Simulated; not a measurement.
Worked example: self-consistent single point of a (100) slab of N2 (cut from a parent of space group no. 136; 8 atoms in the cell) in the unnamed code

Method: PBEsol, default PAW files made with PBE (plane waves; the unnamed code).

Input:

Unnamed-code input:
```yaml
crystal:
  lattice:
    - [4.10448000, 0.00000000, 0.00000000]
    - [0.00000000, 5.37264000, 0.00000000]
    - [0.00000000, 0.00000000, 20.94249200]
  atoms:
    - { symbol: N, position: [0.90428000, 0.00000000, 0.43224100] }
    - { symbol: N, position: [0.09572000, 0.00000000, 0.46976200] }
    - { symbol: N, position: [0.40428000, 0.50000000, 0.37177100] }
    - { symbol: N, position: [0.59572000, 0.50000000, 0.33424900] }
    - { symbol: N, position: [0.90428000, 0.00000000, 0.62822900] }
    - { symbol: N, position: [0.09572000, 0.00000000, 0.66575100] }
    - { symbol: N, position: [0.40428000, 0.50000000, 0.56775400] }
    - { symbol: N, position: [0.59572000, 0.50000000, 0.53023800] }
basis:
  ecutwfc: 30.9 Ry
kpoints:
  mp_grid: { grid: [6, 4, 1] }
hamiltonian:
  xc: pbesol
  pseudopotentials: { kind: paw }
scf:
  occupations: { method: fermi_dirac, width: 0.0037 Ry }
output:
  forces: true
  eigenvalues: true
  stress: true
```

Log, with long lists cut:

```
WARN the atoms were moved onto the symmetric positions of the space group found under crystal.symmetry.tolerance 1.0e-5 (fractional …
WARN dft: RAYON_NUM_THREADS=1 ignored (pool sized by the plan → 1); use --threads N
Pseudopotentials: kind: paw
Pseudopotential: N, paw, valence charge 5
Crystal: 8 atoms, lattice volume = 461.822 Å³
Basis set: ecut = 420.4159175005146 eV, 9031 PW (Γ), exchange–correlation on 60×72×288 points (8 copies of the dense FFT grid, shifted against one another)
Bands: 28, of which v1, the nominal top of the filled ones, is band 20 counted from 1 (19 counted from 0)
Symmetry: 4 space group operations
Space group: Pmn21 (ITA 31), of the structure as read, at distance tolerance 7.7e-5 Å
k-points: 12 of 24 (time reversal used)
PAW frozen core: N, regenerated for the run's functional, and the local potential with it
Initial density: superposition of atomic densities (neutral atoms: chi_scale 0, normalization atom), corrected by the library's trained network
Initial wavefunctions: pseudopotential atomic-orbital guess
Eigensolver: davidson
Functional: x = pbesol(κ = 0.804, μ = 0.12345679012345678), c = pbesol(β = 0.046)
SCF iter   1: F=—  HF=-3027.755168 eV  |F-HF|=—  |Δ(HF+E_count)|=         —  Δρ=4.39e-3  dr2=8.15e-2  ethr=1.77e-3  ⟨swp⟩=5.3  Hψ=1500  notcnv=0
all-band conjugate gradients solve this SCF's bands
preconditioner: auto → Resta (q_TF=auto, 1.815 Å⁻¹)
SCF iter   2: F=—  HF=-3027.764033 eV  |F-HF|=—  |Δ(HF+E_count)|=   8.86e-3  Δρ=1.31e-3  dr2=7.28e-3  ethr=2.04e-4  ⟨swp⟩=2.4  Hψ=639  notcnv=0  defer=42
SCF iter   3: F=—  HF=-3027.774175 eV  |F-HF|=—  |Δ(HF+E_count)|=   1.01e-2  Δρ=4.53e-4  dr2=8.12e-4  ethr=1.82e-5  ⟨swp⟩=2.1  Hψ=540  notcnv=0  defer=42
SCF iter   4: F=—  HF=-3027.775817 eV  |F-HF|=—  |Δ(HF+E_count)|=   1.64e-3  Δρ=6.17e-4  dr2=1.90e-3  ethr=2.03e-6  ⟨swp⟩=2.0  Hψ=511  notcnv=0  defer=42  recentre
SCF iter   5: F=—  HF=-3027.775485 eV  |F-HF|=—  |Δ(HF+E_count)|=   3.32e-4  Δρ=5.72e-5  dr2=9.02e-6  ethr=2.03e-6  ⟨swp⟩=2.0  Hψ=510  notcnv=0  defer=42
SCF iter   6: F=—  HF=-3027.775487 eV  |F-HF|=—  |Δ(HF+E_count)|=   2.39e-6  Δρ=3.22e-5  dr2=4.78e-6  ethr=2.26e-8  ⟨swp⟩=2.0  Hψ=556  notcnv=0  defer=42
SCF iter   7: F=—  HF=-3027.775487 eV  |F-HF|=—  |Δ(HF+E_count)|=   3.41e-7  Δρ=9.83e-6  dr2=2.65e-7  ethr=1.20e-8  ⟨swp⟩=2.0  Hψ=519  notcnv=0  defer=42
SCF iter   8: F=-3027.775488 eV  HF=-3027.775488 eV  |F-HF|=1.03e-7  |Δ(HF+E_count)|=   8.61e-7  Δρ=2.83e-6  dr2=1.32e-8  ethr=2.50e-10  ⟨swp⟩=9.2  Hψ=1509  notcnv=0
SCF 1 converged in 8 iterations: F = -3027.775488 eV  dr2 = 1.32e-8
SCF converged after 8 iterations
Free energy (F): -3027.775488 eV
Harris-Foulkes:  -3027.775488 eV  (|F-HF|=1.03e-7)
Internal energy: -3027.775488 eV  (E = F + TS)
E sigma→0 (E₀):  -3027.775488 eV
Fermi energy:    -4.697212 eV
--- Per-component energies (eV) ---
  E_band       = -530.642722
  E_kinetic    = 997.217188
  E_local      = -11640.120462  (includes V_loc(G=0)·N_el)
  E_nonlocal   = 383.985893
  E_hartree    = 5228.952676
  E_xc         = -452.926011
  E_vxc        = -575.801219  (∫ρ·V_xc dr)
  E_paw        = -979.720086  (= ΣΔE_a)
  E_vpaw       = -153.830229  (= ΣTr[D̂ρ^β])
  E_aug_tail   = 0.000666  (compensation charges beyond the density's cutoff)
  E_ewald      = 3434.609857
  E_core_change = 0.224791  (= ΣΔE_core)
  E_smearing   = -0.000000  (= −TS)
  E_closure    = 0.000000  (closes the sum)
  Σ components = -3027.775488   (vs F -3027.775488, Δ=0.00e0)
--- Forces (eV/Å), atoms counted from 1 ---
  atom   1  N      1.12417585     0.00000000     1.11405447
  atom   2  N     -1.12294502     0.00000000    -1.12370788
  atom   3  N      1.11532766    -0.00000000    -1.12862114
  atom   4  N     -1.11658066     0.00000000     1.09691500
  atom   5  N      1.11532766    -0.00000000     1.12862114
  atom   6  N     -1.11658066     0.00000000    -1.09691500
  atom   7  N      1.12417585     0.00000000    -1.11405447
  atom   8  N     -1.12294502     0.00000000     1.12370788
  max |Σ_I F_I| component: 4.43e-5 eV/Å
--- Stress (GPa, compression-positive) ---
       -1.126941       0.000000       0.000000
        0.000000       0.087828       0.000000
        0.000000       0.000000      -1.142279
  P = ⅓ Tr σ = -0.7271 GPa (-7.271 kbar)
  The stress holds the Pulay correction. Without it, at fixed plane waves, as pw.x and ABINIT print it: P = -0.8875 GPa
--- Band table (eV; the first three rows and the last of 12) ---
  k-point 0: bands = ["-26.3209", "-26.2892", "-26.2564", "-26.2564", "-11.8181", "-11.8122", "-11.6903", "-11.6831", "-10.1440", "-9.9502", "-9.8314", "-9.8180", "-9.7462", "-9.7057", "-9.6962", "-9.6141", "-9.0330", "-8.6704", "-8.4558", [...]
  k-point 1: bands = ["-26.3139", "-26.2899", "-26.2600", "-26.2584", "-11.8231", "-11.8189", "-11.6877", "-11.6825", "-10.1133", "-9.9751", "-9.8943", "-9.8433", "-9.7144", "-9.7064", "-9.6788", "-9.6637", "-8.8828", "-8.6486", "-8.4933", [...]
  k-point 2: bands = ["-26.2989", "-26.2989", "-26.2619", "-26.2619", "-11.8269", "-11.8269", "-11.6835", "-11.6835", "-10.0226", "-10.0226", "-9.9411", "-9.9411", "-9.6902", "-9.6902", "-9.6708", "-9.6708", "-8.6506", "-8.6506", "-8.5766", [...]
  k-point 11: bands = ["-26.2867", "-26.2867", "-26.2499", "-26.2499", "-11.9781", "-11.9781", "-11.8996", "-11.8996", "-10.0417", "-10.0417", "-9.9784", "-9.9784", "-9.8013", "-9.8013", "-9.7117", "-9.7117", "-8.4557", "-8.4557", "-8.3123", [...]
```

The run converged in 8 iterations.

The starting cell comes from a database of computed structures (which also holds hypothetical and non-ambient phases and stackings), without a prior relaxation at this level. The slab is cut from that crystal, and its faces are unrelaxed. Its lattice was rescaled by up to half a per cent. Spin polarisation is off, though cut faces can carry moments; a gap of a slab can lie between surface states. Forces in this geometry exceed 1 eV/Å.
